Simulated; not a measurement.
The slab is Si(111) 1x1 surface, 6 top atoms, 3 bilayers, bottom bilayer H-capped and fixed, every top atom capped by F; cell 11.5 x 6.6 Å; about 7 Å thick over the host's atoms, 18 atoms held. The numbers are results of PBE-D3(BJ) (plane waves to 420 eV, PAW), not measurements. k mesh 1 x 2 x 1. Some slab states were started with spin and the others were run without it. Results hold for this slab, coverage and mesh. Energies are static: no zero-point or thermal part. Each state was relaxed from one prepared geometry.

One H a cell is brought to Si(111):F. Relaxed result near the molecule:

```
atom    x (Å)   y (Å)   z (Å)
------  -----  ------  ------
Si(1)   2.471   3.011  10.063
Si(2)   1.951   1.108   8.800
F(15)   1.337   3.697  11.011
Si(16)  3.867  -0.055   9.523
Si(17)  5.849   3.310   9.497
Si(19)  3.884   4.386   8.770
F(30)   3.868  -0.109  11.146
F(31)   5.911   3.374  11.117
H(a0)   3.429   2.477  11.083
```

Problem. What is the energy change on arrival against the free H and the slab before, and how much of it is dispersion?

Solution. -1.14 eV (negative: bound); the D3 term gives -0.11 eV of it, the free H being spin-polarised. Bonds to the surface: Si(1)-H(a0) 1.50 Å. A bond of the molecule or of the site has already stretched, broken or formed on arrival.
